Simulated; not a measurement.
Base system: FeS2 (space group Pa-3, No. 205; a = 5.404 Å; non-magnetic).

Computed with r2SCAN, no spin-orbit coupling, earlier PAW set.

One change was made to it. Results:

| quantity | base | after |
|---|---|---|
| density | 5.05 g/cm³ | 5.07 g/cm³ |
| shortest interatomic distance | 4.068 bohr | 4.064 bohr |

Task: Which of these changes matches the shifts?
(A) pressure 5 GPa
(B) pressure 7.5 GPa
(C) pressure 0.7 GPa

Result: C, pressure 0.7 GPa. For comparison, the density in the other runs: pressure 5 GPa gives 5.20 g/cm³; pressure 7.5 GPa gives 5.27 g/cm³.

Load acts through the strain it causes; cell and atoms are relaxed under it. Stability against distortions was not tested. Competing high-pressure phases were not computed. Seeded moments were not kept for the base. The final runs are not spin-polarised.
